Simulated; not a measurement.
Here is the system:

Host crystal: monolayer 1H MoS2, with a band gap (PBE, scalar-relativistic without spin-orbit coupling).

End structure of O2 on monolayer 1H MoS2, one in a 3x3 cell, started at the site 'top S':

```xyz
29
Lattice="9.5540 0.0000 0.0000 -4.7770 8.2740 0.0000 0.0000 0.0000 22.5000" Properties=species:S:1:pos:R:3 pbc="T T T"
Mo    -0.0005     1.8382    11.2483
Mo    -1.5926     4.5963    11.2498
Mo    -3.1847     7.3533    11.2482
Mo     3.1848     1.8376    11.2499
Mo     1.5923     4.5967    11.2500
Mo    -0.0002     7.3543    11.2491
Mo     6.3687     1.8378    11.2487
Mo     4.7766     4.5953    11.2499
Mo     3.1840     7.3541    11.2494
S      1.5904     0.9173    12.8039
S     -0.0001     3.6764    12.8070
S     -1.5924     6.4353    12.8071
S      4.7779     0.9180    12.8061
S      3.1842     3.6762    12.8079
S      1.5918     6.4353    12.8075
S      7.9612     0.9192    12.8065
S      6.3692     3.6760    12.8071
S      4.7769     6.4347    12.8064
S      1.5926     0.9188     9.6912
S      0.0000     3.6777     9.6921
S     -1.5919     6.4344     9.6914
S      4.7764     0.9186     9.6911
S      3.1842     3.6763     9.6927
S      1.5920     6.4347     9.6920
S      7.9609     0.9186     9.6913
S      6.3690     3.6768     9.6922
S      4.7761     6.4339     9.6921
O      2.2259     1.6904    16.2145
O      3.3859     1.4761    15.9111
```

Model: 29-atom slab, 2x2x1 mesh, Fermi-Dirac 0.01 eV, dipole correction, 1 atoms held, the rest relaxed; no symmetry held; spin-polarised from one start with parallel moments (other orders not tried), ending with about 2.0 μB a cell; orders that need a larger cell were not tried, no spin-orbit, no U. At the end no host atom lies within bonding distance. In D3-corrected PBE it is, or lies within 0.03 eV of, the lowest of the starts that converged.

A negative adsorption energy means that the adsorbate is more stable on the surface than in its reference.

### Question
Estimate the adsorption energy against O2(g) that the program with PBE with D3(BJ) dispersion returns for this input.

### Answer
-0.098 eV

### Question
What is the computed change of the step from the bottom to the top vacuum level, against the clean slab (PBE with D3(BJ) dispersion)?

### Answer
-0.011 eV
